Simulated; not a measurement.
Structures of equal composition on the (115) surface of silicon: 2 pairs of surface atoms bonded, H on both atoms of one pair (paired Si at depth 0.0 Å) alone; 2 pairs of surface atoms bonded, H on both atoms of one pair (paired Si at depth 1.1 Å) alone. The slabs share one bottom face, and each structure is named by its start. These are constructed structures in small cells; real faces may alloy, dewet or reconstruct in larger ones, and not all known structures of the face are among them. Slabs of about 16 Å, Fermi-Dirac smearing of 0.025 eV. Bottom of the slabs: built like the top, H on every dangling bond, free. Relaxed from the named starts with such symmetry as they have, on meshes of like density; energies extrapolated to zero smearing; spin only where a row says so; no spin-orbit coupling, no U. Brackets mark spin-polarised runs, whose order is one that fits the cell. Where a second, spin-polarised start was run, the lower counts.

All values below come from PBE (plane waves to 420 eV, PAW).

**Question.** Rank these by energy per 1x1 cell (lowest first), as PBE gives it.

**Answer.** 2 pairs of surface atoms bonded, H on both atoms of one pair (paired Si at depth 1.1 Å) alone (0.000 eV, gap 0.80 eV on the mesh), 2 pairs of surface atoms bonded, H on both atoms of one pair (paired Si at depth 0.0 Å) alone (0.401 eV, gap 0.26 eV on the mesh)
